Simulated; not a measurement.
All values below come from PBE (plane waves to 420 eV, PAW).

Plane-averaged electrostatic potential energy along the normal, in eV from the Fermi level, for OH on the 1x1 (111) surface of fcc Pt, one in a 1x1 cell, started at the site 'hollow Pt-Pt-Pt over Pt at depth 4.6 Å':

(z (Å), V (eV)): (5.20, 5.68); (5.49, 5.68); (5.78, 5.68); (6.07, 5.68); (6.36, 5.68); (6.64, 5.66); (6.93, 5.64); (7.22, 5.59); (7.51, 5.46); (7.80, 5.19); (8.09, 4.54); (8.38, 3.06); (8.67, -0.69); (8.96, -9.42); (9.24, -18.78); (9.53, -23.26); (9.82, -20.42); (10.11, -11.94); (10.40, -2.95); (10.69, 0.27); (10.98, -2.09); (11.27, -10.47); (11.56, -19.47); (11.84, -23.54); (12.13, -20.49); (12.42, -11.98); (12.71, -3.11); (13.00, -0.02); (13.29, -2.43); (13.58, -10.84); (13.87, -19.73); (14.16, -23.63); (14.44, -20.50); (14.73, -11.97); (15.02, -3.13); (15.31, -0.26); (15.60, -3.46); (15.89, -12.47); (16.18, -20.81); (16.47, -23.62); (16.76, -19.61); (17.04, -10.70); (17.33, -2.39); (17.62, -1.81); (17.91, -5.05); (18.20, -7.00); (18.49, -5.75); (18.78, 0.59); (19.07, 3.72); (19.36, 4.58); (19.64, 4.88); (19.93, 4.99); (20.22, 5.04); (20.51, 5.05); (20.80, 5.06); (21.09, 5.06); (21.38, 5.06); (21.67, 5.06); (21.96, 5.06); (22.24, 5.06); (22.53, 5.06); (22.82, 5.06)

Model: 6-atom slab, 6.9 Å thick at the start under the adsorbate (thin: gaps and levels are the slab's own), 12x12x1 mesh, Fermi-Dirac 0.1 eV, dipole correction, 2 atoms held, the rest relaxed; no symmetry held; no spin, no spin-orbit, no U, no dispersion correction. At the end it is bonded to 2 Pt, and the top Pt layer has slid by about 0.8 Å, from the fcc hollows to near-bridge positions over the layer below, so this is no longer the regular (111) stacking. In PBE it is, or lies within 0.03 eV of, the lowest of the starts that converged.

Problem. The surface cell has an area of 6.82 Å². What dipole along the normal does the step between the two vacuum levels imply?

Solution. the top vacuum level lies 0.62 eV below the bottom one; p = −ε₀ A ΔV (ε₀ = 0.005526 e/(V·Å)) gives 0.02 e·Å a cell.
